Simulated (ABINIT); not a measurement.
## Short convergence ladders for InAs (R3m, 2 atoms in the cell)

```
CELL_PARAMETERS angstrom
      0.00000     3.02091     3.02091
      3.02091     0.00000     3.02091
      3.02091     3.02091     0.00000
ATOMIC_POSITIONS crystal
  In 0.00478 0.00478 0.00478
  As 0.25000 0.25000 0.25000
```

Base method: LDA (PW92), PAW (JTH v2.0 LDA PAW) (plane waves; ABINIT).

Base settings: pseudos = [In.LDA_PW-JTH.xml, As.LDA_PW-JTH.xml]; ecut = 20 Ha; pawecutdg = 40 Ha; pawxcdev = 0; occopt = 3; tsmear = 0.00183747 Ha; ngkpt = 3 3 3; nshiftk = 1; shiftk = 0 0 0; potentials = JTH v2.0 LDA PAW.

The count of work is k-points × plane waves × bands × iterations; it is no time. Core times come from one kind of shared machine, to one figure; runs under 30 s give none.

**The k-point mesh at a smearing width of 0.02 eV**

In this ladder: tsmear = 0.00073499 Ha.

Only quantities that move along the ladder and can be compared are tabulated.

| ngkpt | free energy less the last step's (meV/atom) | pressure (GPa) | largest difference of a force vector from the last step's (eV/Å) | count of work / last |
|---|---|---|---|---|
| 4 4 4 | 72.16 | -0.25 | 0.026 | 0.041 |
| 6 6 6 | 10.29 | -0.73 | 0.007 | 0.093 |
| 7 7 7 | 4.48 | -0.77 | 0.004 | 0.13 |
| 9 9 9 | 1.03 | -0.79 | 0.002 | 0.25 |
| 10 10 10 | 0.56 | -0.80 | 0.001 | 0.34 |
| 15 15 15 | 0.00 | -0.80 | 0.000 | 1.0 |

Coarsest ngkpt that holds the free energy within 5 meV/atom of the last step, with all finer ones: 7 7 7, at 0.13 of the last step's count of work; the step before is off by 10 meV/atom.

Coarsest ngkpt that holds the forces within 0.01 eV/Å of the last step, with all finer ones: 6 6 6, at 0.093 of the last step's count of work; the step before is off by 0.026 eV/Å.

Coarsest ngkpt that holds the pressure within 0.05 GPa of the last step, with all finer ones: 7 7 7, at 0.13 of the last step's count of work; the step before is off by 0.07 GPa.

**The width of Gaussian smearing**

In this ladder: occopt = 7; ngkpt = 5 5 5.

Narrow widths need finer meshes than wide ones, so the last steps can hold mesh noise.

Only quantities that move along the ladder and can be compared are tabulated; pressure and forces are left out, as mesh noise rules them at narrow widths.

```tsv
tsmear	free energy less the last step's (meV/atom)
0.0367493 Ha	-28.16
0.0183747 Ha	-3.75
0.0110248 Ha	-1.37
0.00734986 Ha	-0.73
0.00367493 Ha	-0.23
0.00183747 Ha	0.00
```

Widest tsmear that holds the free energy within 1 meV/atom of the last step, with all finer ones: 0.00734986 Ha; the step before is off by 1.4 meV/atom.

**The k-point mesh at a smearing width of 0.05 eV**

The second cell is the first with its lattice scaled by 0.98.

Only quantities that move along the ladder and can be compared are tabulated.

| ngkpt | free energy less the last step's (meV/atom) | energy of the compressed cell less the first (meV/atom) | pressure (GPa) | largest difference of a force vector from the last step's (eV/Å) | count of work / last | core time / last (rough) |
|---|---|---|---|---|---|---|
| 4 4 4 | 71.52 | 21.52 | -0.25 | 0.023 | 0.038 | – |
| 6 6 6 | 10.12 | 16.40 | -0.73 | 0.006 | 0.093 | 0.1 |
| 10 10 10 | 0.52 | 15.63 | -0.80 | 0.001 | 0.34 | 0.3 |
| 15 15 15 | 0.00 | 15.62 | -0.80 | 0.000 | 1.0 | 1 |

Coarsest ngkpt that holds the energy of the compressed cell less the first within 2 meV/atom of the last step, with all finer ones: 6 6 6, at 0.093 of the last step's count of work and about 0.1 of the last step's time; the step before is off by 5.9 meV/atom.

Coarsest ngkpt that holds the pressure within 0.05 GPa of the last step, with all finer ones: 10 10 10, at 0.34 of the last step's count of work and about 0.3 of the last step's time; the step before is off by 0.07 GPa.

Coarsest ngkpt that holds the free energy within 5 meV/atom of the last step, with all finer ones: 10 10 10, at 0.34 of the last step's count of work and about 0.3 of the last step's time; the step before is off by 10 meV/atom.

The energy difference between the two cells stays within 1 meV/atom of the last step's from 6 6 6 on, the total only from 10 10 10 on: much of the error is common to both cells and cancels.

On the base run: the starting cell has typed, rounded lattice constants, without a prior relaxation at this level. Its lattice was rescaled by up to half a per cent. One atom was moved a little off its site on purpose. The run gives no clean gap (levels at the Fermi energy touch, overlap or are partly filled at this smearing), which alone does not show that the compound is a metal. Without a gap this mesh is coarse (it stands for a supercell whose shortest vector is 13 Å).

Left out of this page: 2 runs of the series outside the window shown, repeating another row's setting, or not comparable.
